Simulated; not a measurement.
L1₂ (Cu3Au-type) Cu₃Au, treated with r²SCAN+SOC (PAW).

Numerical settings: plane-wave cutoff 560 eV, 14×14×14 k mesh, Fermi–Dirac smearing 0.05 eV, PAW data made under PBE.

The volume scan:

| V (Å³/atom) | E − E_lowest (meV/atom) | P (GPa) |
|---|---|---|
| 12.195 | 26.93 | 11.85 |
| 12.454 | 11.43 | 7.39 |
| 12.714 | 2.71 | 3.45 |
| 12.973 | 0.00 | -0.02 |
| 13.233 | 2.57 | -3.09 |
| 13.492 | 9.81 | -5.79 |
| 13.751 | 21.16 | -8.17 |

Q: Estimate the bulk modulus and its pressure derivative from these points.

A: V0 = 12.971 Å³/atom, B0 = 163 GPa, B′ = 5.3 (fit to the energies at full precision).

Measured, for comparison: equilibrium volume per atom 13.18 Å³/atom (temperature not stated, not corrected to a static lattice; as tabulated in Nepal et al. (2019), arXiv:1905.09348). Computed (rounded) less measured: equilibrium volume per atom -1.6 %. A static lattice is as a rule a little smaller and stiffer than an uncorrected measurement, which can account for part of this.

The computed numbers hold no vibrational or temperature effects.

The result took about 90 core-minutes (a rough figure).

The program is an electronic-structure code.
